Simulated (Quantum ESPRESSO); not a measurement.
## A self-consistent single point of CdSe (P6_3mc, 12 atoms in the cell) with Quantum ESPRESSO

Level of theory: LDA (PZ), GBRV 1.5 ultrasoft (LDA) pseudopotentials (plane waves; Quantum ESPRESSO 7.5).

Input:

```fortran
&CONTROL
 calculation = 'scf'
 prefix = 'scf'
 outdir = './tmp'
 pseudo_dir = './'
 verbosity = 'high'
 tprnfor = .true.
 tstress = .true.
/
&SYSTEM
 ibrav = 4
 A = 4.3781214960
 C = 21.4832590000
 nat = 12
 ntyp = 2
 ecutwfc = 40
 ecutrho = 200
 occupations = 'smearing'
 smearing = 'methfessel-paxton'
 degauss = 0.0036749
/
&ELECTRONS
 conv_thr = 1.0d-9
 mixing_beta = 0.5
/
ATOMIC_SPECIES
Cd   112.4140  cd_lda_v1.uspp.F.UPF
Se    78.9710  se_lda_v1.uspp.F.UPF
ATOMIC_POSITIONS {crystal}
Cd    0.0000000000    0.0000000000    0.0000000000
Cd    0.0000000000    0.0000000000    0.5000000000
Cd    0.6666666667    0.3333333333    0.8332500000
Cd    0.3333333333    0.6666666667    0.3332500000
Cd    0.6666666667    0.3333333333    0.1665000000
Cd    0.3333333333    0.6666666667    0.6665000000
Se    0.0000000000    0.0000000000    0.8746000000
Se    0.0000000000    0.0000000000    0.3746000000
Se    0.6666666667    0.3333333333    0.7078500000
Se    0.3333333333    0.6666666667    0.2078500000
Se    0.6666666667    0.3333333333    0.0415000000
Se    0.3333333333    0.6666666667    0.5415000000
K_POINTS {automatic}
4 4 1  0 0 0
```

Output (repeated stretches shortened):

```
     G-vector sticks info
     --------------------
     sticks:   dense  smooth     PW     G-vecs:    dense   smooth      PW
     Sum         955     757    211               115077    82315   12585

     bravais-lattice index     =            4
     lattice parameter (alat)  =       8.2735  a.u.
     unit-cell volume          =    2406.5950 (a.u.)^3
     number of atoms/cell      =           12
     number of atomic types    =            2
     number of electrons       =       108.00
     number of Kohn-Sham states=           65
     kinetic-energy cutoff     =      40.0000  Ry
     charge density cutoff     =     200.0000  Ry
     scf convergence threshold =      1.0E-09
     mixing beta               =       0.5000
     number of iterations used =            8  plain     mixing
     Exchange-correlation= SLA  PZ   NOGX NOGC
                           (   1   1   0   0   0   0   0)

     crystal axes: (cart. coord. in units of alat)
               a(1) = (   1.000000   0.000000   0.000000 )
               a(2) = (  -0.500000   0.866025   0.000000 )
               a(3) = (   0.000000   0.000000   4.906958 )

     reciprocal axes: (cart. coord. in units 2 pi/alat)
               b(1) = (  1.000000  0.577350 -0.000000 )
               b(2) = (  0.000000  1.154701  0.000000 )
               b(3) = (  0.000000 -0.000000  0.203792 )

     ./cd_lda_v1.uspp.F.UPF
     Pseudo is Ultrasoft + core correction, Zval = 12.0
     Using radial grid of  889 points,  6 beta functions with:
     Q(r) pseudized with  6 coefficients,  rinner =    1.000   1.000   1.000
                                                       1.000   1.000

     ./se_lda_v1.uspp.F.UPF
     Pseudo is Ultrasoft + core correction, Zval =  6.0
     Using radial grid of  877 points,  6 beta functions with:
     Q(r) pseudized with  8 coefficients,  rinner =    1.300   1.300   1.300
                                                       1.300   1.300

   [... lines left out ...]
         6        Cd     tau(   6) = (  0.3333333  0.6666667  0.6665000  )
         7        Se     tau(   7) = (  0.0000000  0.0000000  0.8746000  )
         8        Se     tau(   8) = (  0.0000000  0.0000000  0.3746000  )
         9        Se     tau(   9) = (  0.6666667  0.3333333  0.7078500  )
        10        Se     tau(  10) = (  0.3333333  0.6666667  0.2078500  )
        11        Se     tau(  11) = (  0.6666667  0.3333333  0.0415000  )
        12        Se     tau(  12) = (  0.3333333  0.6666667  0.5415000  )

     number of k points=     4  Methfessel-Paxton smearing, width (Ry)=  0.0037
                       cart. coord. in units 2pi/alat
        k(    1) = (   0.0000000   0.0000000   0.0000000), wk =   0.1250000
        k(    2) = (   0.0000000   0.2886751   0.0000000), wk =   0.7500000
        k(    3) = (   0.0000000  -0.5773503   0.0000000), wk =   0.3750000
        k(    4) = (   0.2500000   0.4330127   0.0000000), wk =   0.7500000

     Dense  grid:   115077 G-vectors     FFT dimensions: (  40,  40, 192)

     Smooth grid:    82315 G-vectors     FFT dimensions: (  36,  36, 180)

     Initial potential from superposition of free atoms

     starting charge     104.9995, renormalised to     108.0000

     negative rho (up, down):  1.221E-01 0.000E+00
     Self-consistent Calculation

     iteration #  1     ecut=    40.00 Ry     beta= 0.50
     Davidson diagonalization with overlap

---- Real-time Memory Report at c_bands before calling an iterative solver
           414 MiB given to the printing process from OS
           157 MiB allocation reported by mallinfo(arena+hblkhd)
------------------
     ethr =  1.00E-02,  avg # of iterations =  2.2

     Threshold (ethr) on eigenvalues was too large:
     Diagonalizing with lowered threshold

     Davidson diagonalization with overlap

---- Real-time Memory Report at c_bands before calling an iterative solver
           507 MiB given to the printing process from OS
           180 MiB allocation reported by mallinfo(arena+hblkhd)
------------------
     ethr =  4.85E-04,  avg # of iterations =  2.0

     negative rho (up, down):  1.187E-01 0.000E+00

     total energy              =    -946.51224798 Ry
     estimated scf accuracy    <       0.53981596 Ry

     iteration #  2     ecut=    40.00 Ry     beta= 0.50
     Davidson diagonalization with overlap

   [... lines left out ...]
     estimated scf accuracy    <       0.00534272 Ry

   [... 6 blocks of this kind left out ...]

     iteration # 10     ecut=    40.00 Ry     beta= 0.50
     Davidson diagonalization with overlap

---- Real-time Memory Report at c_bands before calling an iterative solver
           536 MiB given to the printing process from OS
           211 MiB allocation reported by mallinfo(arena+hblkhd)
------------------
     ethr =  4.93E-11,  avg # of iterations =  2.0

     negative rho (up, down):  1.219E-01 0.000E+00

     total energy              =    -946.67531135 Ry
     estimated scf accuracy    <       0.00000003 Ry

     iteration # 11     ecut=    40.00 Ry     beta= 0.50
     Davidson diagonalization with overlap

---- Real-time Memory Report at c_bands before calling an iterative solver
           536 MiB given to the printing process from OS
           211 MiB allocation reported by mallinfo(arena+hblkhd)
------------------
     ethr =  2.51E-11,  avg # of iterations =  2.0

     negative rho (up, down):  1.219E-01 0.000E+00
     End of self-consistent calculation

          k = 0.0000 0.0000 0.0000 ( 10275 PWs)   bands (ev):

    -8.0414  -7.9641  -7.9511  -7.7928  -7.7831  -7.7026  -3.3863  -3.3863
    -3.3847  -3.3722  -3.3722  -3.3589  -3.3589  -3.3348  -3.3348  -3.3219
    -3.3219  -3.3130  -3.3124  -3.3124  -3.3034  -3.0776  -3.0776  -3.0750
    -3.0750  -3.0607  -3.0607  -3.0582  -3.0582  -3.0487  -3.0471  -3.0455
    -3.0455  -3.0400  -3.0400  -2.8145   0.1714   0.9445   0.9571   2.6020
     2.6270   3.6701   3.6701   3.8224   3.8224   3.8356   3.8356   4.1744
     4.1744   4.1766   4.1766   4.3468   4.3680   4.3680   4.5632   5.9315
     6.0118   6.3630   6.3708   6.4745   9.7547   9.8290  10.0957  10.0958
    10.1520

     occupation numbers
     1.0000   1.0000   1.0000   1.0000   1.0000   1.0000   1.0000   1.0000
     1.0000   1.0000   1.0000   1.0000   1.0000   1.0000   1.0000   1.0000
     1.0000   1.0000   1.0000   1.0000   1.0000   1.0000   1.0000   1.0000
     1.0000   1.0000   1.0000   1.0000   1.0000   1.0000   1.0000   1.0000
     1.0000   1.0000   1.0000   1.0000   1.0000   1.0000   1.0000   1.0000
     1.0000   1.0000   1.0000   1.0000   1.0000   1.0000   1.0000   1.0000
     1.0000   1.0000   1.0000   1.0012   1.0062   1.0062  -0.0135  -0.0000
    -0.0000  -0.0000  -0.0000  -0.0000  -0.0000  -0.0000  -0.0000  -0.0000
    -0.0000

          k = 0.0000 0.2887 0.0000 ( 10272 PWs)   bands (ev):

    -7.8870  -7.8302  -7.8172  -7.7029  -7.6931  -7.6361  -3.3422  -3.3382
    -3.3177  -3.3131  -3.3112  -3.3051  -3.2821  -3.2685  -3.2676  -3.2637
    -3.2545  -3.2467  -3.2388  -3.2013  -3.1917  -3.1229  -3.1093  -3.0837
    -3.0781  -3.0768  -3.0697  -3.0606  -3.0602  -3.0478  -3.0456  -3.0365
    -3.0281  -2.9026  -2.8918  -2.7249   0.4370   0.8600   0.8720   1.5641
     1.6007   2.0295   2.1949   2.5953   2.6524   3.1025   3.3006   3.3115
     3.4124   3.5375   3.7509   3.7567   3.9693   4.0057   6.4143   6.9241
     7.1248   7.6299   7.7264   7.8420   8.6467   8.7712   9.3664   9.5032
     9.9250

     occupation numbers
     1.0000   1.0000   1.0000   1.0000   1.0000   1.0000   1.0000   1.0000
   [... lines left out ...]
     the Fermi energy is     4.4719 ev
!    total energy              =    -946.67531136 Ry
   [... lines left out ...]

     Forces acting on atoms (cartesian axes, Ry/au):

     atom    1 type  1   force =     0.00000000    0.00000000   -0.00157325
     atom    2 type  1   force =     0.00000000    0.00000000   -0.00157325
     atom    3 type  1   force =     0.00000000    0.00000000   -0.00166077
     atom    4 type  1   force =     0.00000000    0.00000000   -0.00166077
     atom    5 type  1   force =     0.00000000   -0.00000000   -0.00068922
     atom    6 type  1   force =    -0.00000000   -0.00000000   -0.00068922
     atom    7 type  2   force =    -0.00000000   -0.00000000    0.00140673
     atom    8 type  2   force =     0.00000000    0.00000000    0.00140673
     atom    9 type  2   force =     0.00000000    0.00000000    0.00213020
     atom   10 type  2   force =     0.00000000    0.00000000    0.00213020
     atom   11 type  2   force =     0.00000000    0.00000000    0.00038633
     atom   12 type  2   force =     0.00000000    0.00000000    0.00038633

     Total force =     0.004975     Total SCF correction =     0.000010

     negative rho (up, down):  1.219E-01 0.000E+00
          total   stress  (Ry/bohr**3)                   (kbar)     P=      -42.12
  -0.00027613   0.00000000  -0.00000000          -40.62        0.00       -0.00
   0.00000000  -0.00027613   0.00000000            0.00      -40.62        0.00
  -0.00000000   0.00000000  -0.00030667           -0.00        0.00      -45.11

   JOB DONE.
```

The run converged in 11 iterations.

The starting cell was generated: these elements placed on a structure prototype, without a prior relaxation; it need not be a known phase or ordering of this composition. Its lattice was rescaled by a random factor within 2.5 % of one. With a pressure of about -4 GPa the cell is away from its equilibrium volume at this level.

Cost on one core of a shared machine: roughly 80 s.
